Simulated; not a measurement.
A thermal frame of Li3OCl (antiperovskite; a metastable compound), cell Li81Cl27O27, with the crystal as the starting point [in the run: it stayed crystalline; mean temperature 686 K (target 700 K); density 1.92 g/cm³, volume +5 % from the start crystal's], from MD with PBE at 700 K. DFT level: PBE (plane waves, PAW).

```
Item                                              Result
-----------------  -------------------------------------
plane-wave cutoff                                 420 eV
k-points                                          Γ only
Fermi-Dirac width                               0.060 eV
spin               not polarised; no spin-orbit coupling
```

A check of the k-sampling: on the last frame of the same run a denser mesh moved the PBE forces by 0.002 eV/Å rms, the static pressure by -0.04 GPa and the free energy by -1 meV/atom.

```xyz
135
Lattice="11.9087 0.0000 0.0000 0.0000 11.9087 0.0000 0.0000 0.0000 11.9087" Properties=species:S:1:pos:R:3 pbc="T T T"
O      1.8242     1.7128     2.1551
Cl     0.2625     0.0159    -0.2301
Li     2.0397     1.9716     0.1059
Li     1.9020    -0.2564     1.8616
Li    -0.1978     1.7151     1.7924
O      1.7123     1.7444     5.8547
Cl    -0.2425    -0.3390     3.6746
Li     2.0550     1.3504     3.9568
Li     1.3439    -0.0681     5.9278
Li    -0.3155     1.9474     5.9397
O      1.7188     1.9369     9.8319
Cl    -0.4546     0.0119     7.7433
Li     1.4989     2.0533     7.8647
Li     1.5750    -0.1341     9.4051
Li    -0.1384     1.9911     9.9948
O      1.4174     5.8696     1.8097
Cl    -0.4385     4.0190     0.0890
Li     1.5771     5.4415     0.1827
Li     1.5023     3.7688     2.0264
Li    -0.3814     6.0967     1.4569
O      1.7950     5.5876     5.9989
Cl    -0.5345     4.2640     4.0351
Li     1.2012     5.7584     3.6044
Li     2.3192     3.9723     5.6542
Li    -0.2841     5.5690     5.8309
O      1.4663     5.8510     9.8572
Cl    -0.2672     3.8110     7.9125
Li     1.3557     5.5997     7.8854
Li     1.6037     3.7538     9.8219
Li    -0.4273     6.0483    10.1953
O      1.7839     9.6769     1.9186
Cl    -0.2058     7.7582    -0.0692
Li     2.2433     9.8568    -0.2624
Li     1.7716     7.8279     1.4757
Li    -0.1116    10.0157     1.8313
O      1.6964     9.7092     5.9009
Cl    -0.3857     7.7947     4.0664
Li     1.2652     9.6225     3.9164
Li     1.8141     7.7260     6.1016
Li    -0.1613     9.4848     5.9619
O      1.7746     9.5970     9.9302
Cl    -0.3115     7.6315     7.6411
Li     1.8908     9.4124     7.9739
Li     1.5893     7.6131     9.9586
Li    -0.1286     9.9518     9.9605
O      5.8539     1.7782     1.9164
Cl     3.7619     0.2188     0.0319
Li     5.5709     1.7365    -0.0383
Li     5.7666    -0.0444     2.0615
Li     3.7255     1.9795     1.8980
O      5.5246     1.7638     6.1117
Cl     3.9286     0.0266     3.9893
Li     5.8895     1.9495     3.8281
Li     5.6859     0.0494     5.8167
Li     3.5827     1.7074     6.0853
O      5.7137     1.9109     9.9793
Cl     3.6259    -0.2486     8.1154
Li     5.7857     1.8034     8.1618
Li     5.8352    -0.1355    10.0117
Li     3.6775     1.8912     9.7202
O      5.8357     5.6865     2.0551
Cl     3.4118     3.8623     0.1519
Li     5.8916     5.4668     0.1951
Li     5.8405     3.6387     1.9348
Li     3.8262     6.0189     2.0345
O      5.4303     5.6179     6.1414
Cl     3.7668     3.9935     3.8855
Li     5.6654     5.7522     4.1917
Li     5.6254     3.6322     6.1355
Li     3.6391     5.8807     5.6737
O      5.6344     5.9027     9.9354
Cl     3.5673     3.7225     7.8517
Li     5.1022     6.0145     7.8253
Li     5.7716     3.6278    10.0699
Li     3.5882     5.6322    10.0041
O      5.6495     9.8829     1.9896
Cl     3.7421     8.0117     0.2796
Li     5.7008     9.7646     0.1702
Li     5.5194     7.9503     2.0588
Li     3.7263     9.8640     2.2891
O      5.6193     9.9085     5.8485
Cl     3.5818     7.6825     3.9681
Li     5.6051     9.8413     3.8032
Li     5.5643     7.9770     5.9671
Li     3.6609    10.2527     5.9614
O      5.7423     9.7725     9.8616
Cl     3.6284     8.0262     7.7716
Li     5.4232     9.8573     7.9321
Li     5.7467     7.7536    10.0038
Li     3.8637     9.7696     9.7012
O      9.6405     2.1460     2.1471
Cl     7.4677    -0.1181     0.0136
Li     9.8234     1.8494    -0.2220
Li     9.5282    -0.0516     2.1414
Li     7.7713     2.0309     1.7617
O      9.8323     1.8249     5.8748
Cl     7.8474     0.0209     4.1307
Li     9.8461     1.8951     4.0520
Li     9.5855     0.1246     6.1514
Li     7.7112     2.0071     5.8135
O      9.7250     1.7804     9.9031
Cl     7.6882     0.0339     7.7996
Li     9.7565     2.1875     7.9677
Li     9.7024     0.0038     9.8691
Li     7.7538     2.0171     9.7904
O      9.6656     6.1345     1.9203
Cl     7.7032     3.6541    -0.2586
Li     9.7333     5.9305    -0.0159
Li     9.6875     4.0354     1.9928
Li     7.6781     6.1884     2.1841
O      9.6259     5.6035     6.0454
Cl     7.2737     3.8183     4.2846
Li     9.8187     5.8062     4.0396
Li     9.5422     3.7435     5.6956
Li     7.5577     5.8564     5.9914
O      9.6250     5.8977     9.8612
Cl     7.6937     3.5013     7.9823
Li     9.8598     5.6380     7.9963
Li     9.4081     4.0112     9.6441
Li     7.7147     5.8873     9.9264
O      9.5616     9.9149     2.0808
Cl     7.5722     7.8242    -0.1909
Li     9.7045     9.8896    -0.1813
Li     9.2981     8.0145     2.0505
Li     7.7420    10.1553     2.0721
O      9.7654    10.0993     5.8792
Cl     7.6009     7.6267     4.2479
Li     9.8181     9.8006     3.8587
Li     9.2907     7.6786     6.0910
Li     7.5928    10.0583     5.8207
O      9.7787     9.8811     9.9493
Cl     7.6204     8.2622     7.7544
Li     9.5977    10.1151     7.7262
Li     9.9197     7.8923     9.5835
Li     7.8206     9.9711     9.6106
```

Forces from the machine-learned potential CHGNet 0.3.0 on some atoms (eV/Å):

```csv
atom,Fx Fy Fz
Li14,0.139 0.141 0.428
O26,0.702 -1.131 0.317
Cl32,-0.398 0.539 -0.377
O36,0.129 0.435 0.203
Li50,0.166 -0.150 0.307
Li84,-0.022 0.001 -0.016
Cl87,0.503 -0.308 0.117
Li89,0.113 0.348 0.101
Cl92,0.455 -0.147 0.114
Li120,-0.504 0.305 0.037
```

Task: Give the DFT forces on the same atoms (eV/Å), the static pressure (no kinetic part).

Result: 
```json
[
 {"atom": "Li14", "Fx Fy Fz": "0.287 0.217 0.534"},
 {"atom": "O26", "Fx Fy Fz": "0.854 -1.147 0.344"},
 {"atom": "Cl32", "Fx Fy Fz": "-0.433 0.544 -0.416"},
 {"atom": "O36", "Fx Fy Fz": "0.039 0.527 0.203"},
 {"atom": "Li50", "Fx Fy Fz": "0.139 -0.225 0.474"},
 {"atom": "Li84", "Fx Fy Fz": "-0.032 0.143 -0.046"},
 {"atom": "Cl87", "Fx Fy Fz": "0.554 -0.544 0.218"},
 {"atom": "Li89", "Fx Fy Fz": "0.134 0.362 0.137"},
 {"atom": "Cl92", "Fx Fy Fz": "0.671 -0.091 0.042"},
 {"atom": "Li120", "Fx Fy Fz": "-0.567 0.381 0.014"}
]
```
- static pressure (no kinetic part): -0.77 GPa
